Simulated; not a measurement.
Consider this model of molten Ti16Te32. The frame is taken from the liquid, at a set temperature of 1150 K (mean kinetic temperature of the stretch 1185 K), run with the CHGNet potential and a short-range wall. The volume is set by the preparation, not predicted. It is a model cell: composition and starting density were chosen by hand, and all elements were melted together. Levels lie close to the Fermi energy in this frame, and no moments were tried. The stretch lasted under a few ps.

```xyz
48
Lattice="11.0791 0.0000 0.0000 0.0000 11.0791 0.0000 0.0000 0.0000 11.0791" Properties=species:S:1:pos:R:3 pbc="T T T"
Ti     8.2209     3.3061     6.9083
Ti     6.5714     1.4338     5.4270
Ti     4.7105     2.5310     3.5514
Ti     9.6321     5.8589     3.0426
Ti     7.5107     7.5369     6.1691
Ti     7.4989     2.6208    10.2682
Ti     1.1527     6.8332     2.7700
Ti    10.6529     9.0810     0.4916
Ti     0.0061    10.9625     3.2608
Ti     0.4641     8.3197     5.9517
Ti     6.4863     5.0802     1.5208
Ti     8.4750     8.2994     9.0222
Ti     2.8719     7.8254     7.5009
Ti     9.6653     0.9502     0.8270
Ti     2.5502     5.1784     0.9711
Ti     4.9207     4.2776     8.8171
Te     2.4096     9.2216     4.1904
Te     9.9123     2.5080     8.8487
Te     0.0638     8.6103     8.9115
Te     6.6078     7.6962     3.3882
Te     2.9005     3.2390    10.3811
Te     4.3377     5.2128     2.9774
Te     2.2495     8.1490     0.7547
Te     1.2815     0.0546     0.8485
Te     0.5622     0.2676     5.8405
Te     9.7868     5.9032     6.2156
Te    10.9927     5.8899     0.3083
Te     5.6015     9.0337     8.9011
Te     7.8292    10.1240     6.7962
Te     7.7733    10.9381     2.7352
Te     4.7719     6.4520    10.8267
Te    10.1442     8.4305     3.6967
Te     5.0882     2.5061     0.7525
Te     0.4158     3.9934     3.0900
Te     5.2324     6.2271     6.6600
Te     2.1688     1.7315     3.6765
Te     6.3026     1.5345     8.0386
Te     8.1071    11.0425    10.1192
Te     7.4200     4.1085     4.3377
Te     4.1426     2.9374     6.2395
Te     7.7793     5.7394     8.8235
Te     8.9783     3.4855     1.2174
Te     4.9414    10.7919     3.7973
Te     8.3635     7.5732     0.6845
Te     3.2425    10.2507     8.6800
Te     9.0306     1.7750     4.7104
Te     2.1906     6.0652     5.4540
Te     2.5778     5.7935     8.8854
```

Level of theory: PBE-D3(BJ), scalar-relativistic without spin-orbit coupling, PAW (unnamed code default set, large-core Te) (plane waves to 420 eV). Sampling: one k-point at (1/4, 1/4, 1/4); Fermi-Dirac width 0.1 eV; no spin polarisation. One k-point is coarse where levels lie close to the Fermi energy, as here: forces can move by some tenths of an eV/Å on a denser mesh.

Problem. What static pressure (without the ions' kinetic part) does the frame have on this sampling and cutoff?

Solution. -0.65 GPa

Problem. Which atoms bear the largest forces, and how large is the r.m.s. force component?

Solution. Te46 (2.62 eV/Å along [0.95, 0.18, 0.24]), Te21 (2.34 eV/Å along [-0.37, -0.83, -0.42]), Ti13 (2.02 eV/Å along [0.41, 0.69, -0.60]), Te33 (2.01 eV/Å along [0.93, -0.33, 0.16]), Ti4 (1.99 eV/Å along [-0.96, 0.10, -0.26]), Te37 (1.96 eV/Å along [-0.41, 0.80, 0.44]), Te31 (1.94 eV/Å along [0.86, -0.37, 0.36]), Te22 (1.90 eV/Å along [-0.71, 0.17, 0.68]). The r.m.s. component is 0.76 eV/Å.
